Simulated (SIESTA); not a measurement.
Band structure of AuZn (Cm, 2 atoms in the cell).

```
AuZn
1.0
    3.15000     0.00000     0.00000
    0.00000     3.15000     0.00000
    0.00000     0.00000     3.15000
Zn Au
1 1
Direct
  0.50351   0.50362   0.50110
  0.99649   0.99638   0.99890
```

Level of theory: GGA PBE, numerical atomic orbitals TZP, PseudoDojo PBE standard norm-conserving potentials (rewritten from UPF to PSML) (SIESTA).

Settings: XC.functional = GGA; XC.authors = PBE; potentials = PseudoDojo PBE standard; PAO.BasisSize = TZP; PAO.EnergyShift = 0.005 Ry; MeshCutoff = 400 Ry; kgrid.MonkhorstPack = 6 6 6; OccupationFunction = FD; ElectronicTemperature = 136 meV; MaxSCFIterations = 150; SCF.Mixer.Method = Pulay; SCF.Mixer.Weight = 0.2; SCF.Mixer.History = 8; SCF.DM.Tolerance = 1.0E-04.

The starting cell has typed, rounded lattice constants, without a prior relaxation at this level. Its atoms were displaced at random from the sites of space group no. 221. Spin-orbit coupling is off. Values carry the incompleteness of an atom-centred basis.

Levels in eV from the Fermi level, bands 16 to 21:
```json
[
 {"point": "Γ", "16": "-5.68", "17": "-3.98", "18": "-3.98", "19": "-3.98", "20": "5.38", "21": "5.38"},
 {"point": "X", "16": "-5.55", "17": "-5.11", "18": "-5.11", "19": "-4.12", "20": "-2.56", "21": "12.38"},
 {"point": "M", "16": "-4.34", "17": "-4.34", "18": "-3.37", "19": "-2.01", "20": "-2.01", "21": "0.73"},
 {"point": "R", "16": "-6.59", "17": "-3.32", "18": "-3.32", "19": "1.40", "20": "3.78", "21": "3.78"}
]
```

Bands cross the Fermi level along this path, so the cell is metallic at this level.

Higher empty bands are left out: an atom-centred basis made for the valence describes them poorly.
